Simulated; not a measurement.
# Effective masses and thermopower of GaP under load (space group R3m)

Consider the following.

```yaml
crystal:
  lattice:
    - [-0.08377, 2.72351, 2.72351]
    - [2.72351, -0.08377, 2.72351]
    - [2.72351, 2.72351, -0.08377]
  atoms:
    - { symbol: Ga, position: [0.99800, 0.99800, 0.99800] }
    - { symbol: P, position: [0.25200, 0.25200, 0.25200] }
```

All values below come from PBE with spin-orbit coupling, rigid bands (plane waves, PAW). Condition of this run: biaxial stress in (111) of -5.6 GPa (compression positive) (the target of the relaxation). Geometry: cell and atoms relaxed with PBEsol, then loaded as said.

The band gap is 0.93 eV, the electron conductivity mass (300 K, dilute) is 0.194 mₑ and the hole conductivity mass (300 K, dilute) is 0.31 mₑ. The effective density of states N_c (300 K) comes out as 4.3e18 cm⁻³ and the effective density of states N_v (300 K) is 8.0e18 cm⁻³. The density-of-states mass, electrons is 0.31 mₑ. The density-of-states mass, holes comes out as 0.46 mₑ and the Seebeck coefficient, n-type 1e19 cm⁻³, 300 K is -158 μV/K. The Seebeck coefficient, p-type 1e19 cm⁻³, 300 K is 218 μV/K.

Rigid bands; masses and Seebeck coefficients take one relaxation time τ for all states and one kind of carrier; polarons and phonon drag are left out. Geometry: cell and atoms relaxed with PBEsol.
